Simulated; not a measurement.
**Pressure series in InN**

Base system: InN in the wurtzite structure (space group P6_3mc, No. 186; a = 3.5809 Å, c = 5.7882 Å).

Cell and atoms are relaxed at each pressure.

Computed with plane-wave PAW DFT at the PBE level (unnamed code 420 eV), without spin-orbit coupling, earlier PAW set.

Computed cases, in order: pressure −2 GPa; pressure −1 GPa; 0 GPa (base); pressure 1.8 GPa; pressure 4.2 GPa; pressure 9 GPa; pressure 18 GPa; pressure 30 GPa; pressure 45 GPa; pressure 60 GPa.

Problem. Between which two neighbouring cases does the space group change?

Solution. Between pressure 45 GPa (P6_3mc (No. 186)) and pressure 60 GPa (P6_3/mmc (No. 194)). The whole series: pressure −2 GPa: P6_3mc (No. 186); pressure −1 GPa: P6_3mc (No. 186); 0 GPa (base): P6_3mc (No. 186); pressure 1.8 GPa: P6_3mc (No. 186); pressure 4.2 GPa: P6_3mc (No. 186); pressure 9 GPa: P6_3mc (No. 186); pressure 18 GPa: P6_3mc (No. 186); pressure 30 GPa: P6_3mc (No. 186); pressure 45 GPa: P6_3mc (No. 186); pressure 60 GPa: P6_3/mmc (No. 194).

A case with no gap was solved on a k-mesh chosen for an insulator, which is coarse for it. From pressure 60 GPa on, the axis ratios lie over 15 % from the base's, so the cell there is far from its starting form. Load acts through the strain it causes; cell and atoms are relaxed under it. No phonon test of stability was made. Tetrahedral semiconductors of this kind turn to denser phases somewhere between about 1 and 50 GPa; those were not computed, so compressed cells here can lie past the real transition. The final runs are not spin-polarised. Along this pressure series the structure jumps between pressure 45 GPa and pressure 60 GPa; cells beyond that are another form of it.
